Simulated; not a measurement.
The reference is TiSi2 (space group Fddd, No. 70; a = 4.779 Å, b = 8.230 Å, c = 8.521 Å).

The other end (x = 1) is TiRu$_{2}$ (space group Fddd, No. 70; a hypothetical phase, not in the database extracts checked): 14.40 Å³/atom, gap zero; this end may not be an ambient phase.

The values are results of DFT with r2SCAN, PAW potentials and a 500 eV plane-wave cutoff, scalar-relativistic without spin-orbit coupling, not measurements.

Before the change:

- Volume per atom = 13.96 Å³

Perturbation: a fraction x = 0.375 of the Si sites is given to Ru, ordered in a cell of 12 atoms (starting symmetry P1) and fully relaxed.

Tabulated Pauling electronegativity and covalent radius: Si 1.90, 1.11 Å; Ru 2.20, 1.46 Å.

Starting cell:

```xyz
12
Lattice="-2.3989 -4.1308 0.0000 -2.3989 0.0000 -4.2769 4.7978 -4.1308 -4.2769" Properties=species:S:1:pos:R:3 pbc="T T T"
Si     2.3989    -2.7880    -4.2769
Ru    -2.3989    -2.7880    -4.2769
Si     2.3989    -5.4736    -4.2769
Ru    -2.3989    -5.4736    -4.2769
Si     1.1994    -3.4082    -6.4154
Ru    -1.1994    -3.4082    -2.1385
Si    -1.1994    -4.8535    -6.4154
Si    -1.1994    -0.7226    -2.1385
Ti     0.0000     0.0000     0.0000
Ti     0.0000    -4.1308    -4.2769
Ti     1.1994    -6.1962    -6.4154
Ti     1.1994    -2.0654    -2.1385
```

**Question.** Predict the new mixing energy and volume per atom.

**Answer.** The mixing energy comes out as -0.03 eV/atom (to 0.01 eV only: unlike meshes or grids) (against an end that may be hypothetical); the volume per atom rises by 0.23 Å³, from 13.96 Å³ to 14.19 Å³.

Each cell is one ordered arrangement of few atoms, which overstates ordering effects compared with a random alloy. Whether these cells are dynamically stable was not tested. The final runs are not spin-polarised.
